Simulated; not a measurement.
SnS with two functionals, biaxial strain −2.03 %, plane normal [001], relaxed out of plane

Base system: SnS in the rock salt structure (space group Fm-3m, No. 225; a = 5.849 Å; a model cell). Axes: x, y, z lie along the cube axes.

(Cell as relaxed with PBE.)

Levels (PAW): PBE (420 eV, no spin-orbit coupling); PBEsol (420 eV, no spin-orbit coupling).

Each level relaxes its own structure.

| base | PBE | PBEsol |
|---|---|---|
| volume per atom | 25.01 Å³ | 23.69 Å³ |
| lattice parameter a | 5.849 Å | 5.744 Å |

It is then changed as follows: compressive biaxial strain of 2.03 % in the plane normal to [001], as in epitaxy on a mismatched substrate; the out-of-plane cell vector and the atoms relax.

```tsv
quantity	PBE	PBEsol
energy relative to the base (free energy F)	+9.9 meV/atom	+11 meV/atom
pressure (mean of the normal stresses, compression positive)	2.2 GPa	2.5 GPa
volume per atom	24.13 Å³	22.83 Å³
```

PBE's energy relative to the base lies 0.8 meV/atom below PBEsol's; PBE's pressure lies 0.3 GPa below PBEsol's; PBE's volume per atom lies 1.30 Å³ above PBEsol's (5.7 %). Neither level is exact; PBEsol is the comparison here, not a measurement.

Stability against distortions was not tested. The base started in P3_121 and relaxed to Fm-3m at this level. All final runs are without spin polarisation.
